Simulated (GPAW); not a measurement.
A short convergence ladder for Pt (Fm-3m, 1 atom in the cell)

```yaml
crystal:
  lattice:
    - [0.00000, 1.95412, 1.95412]
    - [1.95412, 0.00000, 1.95412]
    - [1.95412, 1.95412, 0.00000]
  atoms:
    - { symbol: Pt, position: [0.00000, 0.00000, 0.00000] }
```

Base method: PBEsol, GPAW PAW datasets PBEsol (made by gpaw-setup) (plane waves; GPAW).

Base settings: mode = pw; ecut = 550 eV; xc = PBEsol; kpts = 5 5 5; mesh shift (steps) = 0 0 0; occupations.name = methfessel-paxton; occupations.width = 0.1 eV; occupations.order = 0; nbands = -7; symmetry.symmorphic = false.

**The relaxed cell against the cutoff**

In this ladder: convergence.density = 1e-05 e/electron; optimizer = BFGS; fmax = 0.03 eV/Å.

The mesh stays at the base's, so the ladder's end is converged at best in this setting alone.

Only quantities that move along the ladder and can be compared are tabulated.

| ecut | relaxed volume (Å³/atom) | relaxation steps |
|---|---|---|
| 275 eV | 14.549 | 2 |
| 330 eV | 14.810 | 2 |
| 385 eV | 15.097 | 2 |
| 470 eV | 15.269 | 2 |
| 550 eV | 15.290 | 2 |
| 660 eV | 15.293 | 2 |
| 825 eV | 15.293 | 2 |
| 1100 eV | 15.294 | 2 |

Coarsest ecut that holds the relaxed volume within 0.076 Å³/atom of the last step, with all finer ones: 470 eV; the step before is off by 0.20 Å³/atom.

At the lowest cutoff the cell relaxes to a volume 4.9 % smaller than at the highest.

On the base run: the starting cell has typed, rounded lattice constants, without a prior relaxation at this level. Its lattice was rescaled by up to half a per cent. Spin polarisation is off. Without a gap this mesh is coarse (it stands for a supercell whose shortest vector is 14 Å).
